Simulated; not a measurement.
zinc blende GaP, (110) cell, strained to GaAs (held in plane at the lattice of GaAs) (the substrate's cell is 0.1 % off cubic on its mesh, so the two in-plane strains differ): strain +4.38 and +4.28 % in plane, -1.70 % along the normal after relaxing.

```yaml
crystal:
  lattice:
    - [4.06417, 0.00000, 0.00000]
    - [0.00000, 5.74176, 0.00000]
    - [0.00000, 0.00000, 3.82731]
  atoms:
    - { symbol: Ga, position: [0.00000, 0.00284, 0.00000] }
    - { symbol: P, position: [0.50000, 0.24716, 0.00000] }
    - { symbol: Ga, position: [0.50000, 0.50284, 0.50000] }
    - { symbol: P, position: [0.00000, 0.74716, 0.50000] }
```

Methods: PBE (plane waves to 420 eV, PAW); r2SCAN (plane waves to 500 eV, PAW); PBE with spin-orbit coupling (plane waves to 420 eV, PAW); HSE06 (plane waves to 420 eV, PAW); HSE06 with spin-orbit coupling (plane waves to 420 eV, PAW). Geometries and values that name no level are of the first. Values not marked SOC have no spin–orbit coupling; PBE gaps are too small against experiment. Its k-point mesh 8×6×8, Fermi–Dirac width 0.01 eV. HSE06 ran on meshes of its own (5×4×5, 4×3×5); its edges and gaps are taken over the mesh and over extra points off it, mostly where PBE has its edges.

All levels ran on one geometry.

| level | mesh | gap (eV) | valence edge over the mean potential (eV) | conduction edge (eV) |
|---|---|---|---|---|
| PBE | 8×6×8 | 0.71 | 3.03 | 3.74 |
| r2SCAN | 8×6×8 | 1.15 | 2.85 | 4.00 |
| HSE06 | 5×4×5 | … | … | … |
| PBE+SOC | 8×6×8 | 0.70 | 3.03 | 3.74 |
| HSE06+SOC | 4×3×5 | … | … | … |

### Question
Complete the blanks.

### Answer

- HSE06, gap (eV): 1.56
- HSE06, valence edge over the mean potential (eV): 2.61
- HSE06, conduction edge (eV): 4.17
- HSE06+SOC, gap (eV): 1.56
- HSE06+SOC, valence edge over the mean potential (eV): 2.62
- HSE06+SOC, conduction edge (eV): 4.18
